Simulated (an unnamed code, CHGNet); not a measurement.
# Formation enthalpy of SiS₂ (Ibam, No. 72) at several levels of theory

No measured value is used here.

```json
[
 {"level (code)": "CHGNet-r²SCAN (CHGNet)", "value (eV/atom)": "-0.749"},
 {"level (code)": "LDA (unnamed code)", "value (eV/atom)": "(withheld)"},
 {"level (code)": "PBE (unnamed code)", "value (eV/atom)": "(withheld)"},
 {"level (code)": "PBEsol (unnamed code)", "value (eV/atom)": "-0.665"},
 {"level (code)": "PBE-D3(BJ) (unnamed code)", "value (eV/atom)": "-0.662"},
 {"level (code)": "PBE-D4 (unnamed code)", "value (eV/atom)": "-0.663"},
 {"level (code)": "rVV10 (unnamed code)", "value (eV/atom)": "(withheld)"},
 {"level (code)": "r²SCAN-D4 (unnamed code)", "value (eV/atom)": "-0.753"},
 {"level (code)": "r²SCAN+rVV10 (unnamed code)", "value (eV/atom)": "-0.747"}
]
```

Task: Fill in the missing entries.

Result: 
- LDA (unnamed code), value (eV/atom): -0.653
- PBE (unnamed code), value (eV/atom): -0.682
- rVV10 (unnamed code), value (eV/atom): -0.647

Each level is taken at its own relaxed cell. The unnamed code's density-functional and Hartree–Fock values are scalar-relativistic unless marked +SOC, with PAW data made under PBE.

Machine-learned potentials (CHGNet-r²SCAN) are trained on DFT data, which may include these solids.
